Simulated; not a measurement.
**By hand: energy of one form of ScOF over another**

We look at the energy of one form of ScOF over another. The value is E(A) − E(B), in meV per atom.

A: ScOF (Pca2₁), 12 atoms in the cell; this is a structure built by hand that this text hasn't matched to a measured one.
```yaml
crystal:
  lattice:
    - [0.00000, 4.93191, 0.00000]
    - [0.00000, 0.00000, 5.31485]
    - [5.82918, 0.00000, 0.00000]
  atoms:
    - { symbol: Sc, position: [0.21065, 0.20466, 0.08242] }
    - { symbol: Sc, position: [0.78935, 0.70466, 0.91758] }
    - { symbol: Sc, position: [0.21065, 0.70466, 0.41758] }
    - { symbol: Sc, position: [0.78935, 0.20466, 0.58242] }
    - { symbol: O, position: [0.02958, 0.37406, 0.35655] }
    - { symbol: O, position: [0.97042, 0.87406, 0.64345] }
    - { symbol: O, position: [0.02958, 0.87406, 0.14345] }
    - { symbol: O, position: [0.97042, 0.37406, 0.85655] }
    - { symbol: F, position: [0.52014, 0.53428, 0.62968] }
    - { symbol: F, position: [0.47986, 0.03428, 0.37032] }
    - { symbol: F, position: [0.52014, 0.03428, 0.87032] }
    - { symbol: F, position: [0.47986, 0.53428, 0.12968] }
```

B: ScOF (Pbcm), 12 atoms in the cell; this is a structure built by hand that this text hasn't matched to a measured one.
```xyz
12
Lattice="0.0000 5.0232 0.0000 0.0000 0.0000 5.3445 5.2542 0.0000 0.0000" Properties=species:S:1:pos:R:3 pbc="T T T"
Sc     0.0997     1.5709     1.5374
Sc     5.1545     3.4523     4.2097
Sc     2.5274     1.5709     4.2097
Sc     2.7268     3.4523     1.5374
F      1.8584     0.3025     1.5375
F      3.3958     4.7207     4.2097
F      0.7687     0.3025     4.2097
F      4.4855     4.7207     1.5375
O      3.9406     2.3433     2.8735
O      1.3135     2.6799     5.5458
O      3.9406     2.3433     5.5458
O      1.3135     2.6799     2.8735
```

Setting: static, neutral cells (PAW) whose structures rest at the PBE level. The program runs with its default PAW set. Other levels take these structures, unless marked own geometry. A dispersion term (D3(BJ), or D4 for r2SCAN) was computed beside these levels and is taken off wherever the name lacks it.

Total energies of the cells in eV, at zero smearing width. They compare only within one column; the weights balance every element.

```json
[
 {"cell": "A: ScOF (Pca2₁)", "atoms": "12", "weight": "+1", "PBE": "-14069.90147", "r2SCAN (own geometry)": "-14101.94822"},
 {"cell": "B: ScOF (Pbcm)", "atoms": "12", "weight": "−1", "PBE": "-14070.23656", "r2SCAN (own geometry)": "-14102.50127"}
]
```

PBE: (-14069.90147) − (-14070.23656) = 0.335 eV; dividing by 12 atoms gives 28 meV/atom.

r2SCAN (own geometry): (-14101.94822) − (-14102.50127) = 0.553 eV; dividing by 12 atoms gives 46 meV/atom.

What follows from the PBE value: Against the thermal energy at 300 K, k_BT = 25.9 meV, the difference of 27.9 meV per atom is 1.1 k_BT. To turn the order at 1000 K, where k_BT = 86.2 meV, the higher one would need 0.32 k_B per atom more entropy.
